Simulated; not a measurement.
Consider V$_{4}$GeS$_{8}$ (space group Imm2, No. 44; ferromagnetic; a cell from a computed database, its experimental status unchecked).

```
CELL_PARAMETERS angstrom
     -3.35148     3.37696     4.75806
      3.35148    -3.37696     4.75806
      3.35148     3.37696    -4.75806
ATOMIC_POSITIONS crystal
  V  0.39350 0.60177 0.79173
  V  0.81003 0.60177 0.20827
  V  0.39607 0.19473 0.79867
  V  0.39607 0.59740 0.20133
  Ge 0.99639 0.99639 0.00000
  S  0.62959 0.36968 0.74009
  S  0.62959 0.88949 0.25991
  S  0.13620 0.86248 0.72628
  S  0.13620 0.40992 0.27372
  S  0.10392 0.36790 0.73602
  S  0.63189 0.36790 0.26398
  S  0.58485 0.86124 0.72361
  S  0.13763 0.86124 0.27639
```

Cartesian axes are those of the cell as printed.

All numbers come from PBEsol (PAW; 420 eV plane waves; scalar-relativistic without spin-orbit coupling).

Before the change:

The pressure is 0.0 GPa.

Perturbation: uniaxial strain ε_zz = −2.27 %, all other strain components held at zero; the atoms relax in the strained cell.

Problem. How does this affect the pressure and energy relative to the base?

Solution. The pressure (mean of the normal stresses, compression positive) goes from zero to 2.1 GPa; the energy increases by 4.0 meV/atom.

The magnetic state is the one reached from the starting moments; the real material's order can differ, and small cells can't hold many antiferromagnetic ones. Stability against distortions was not tested.
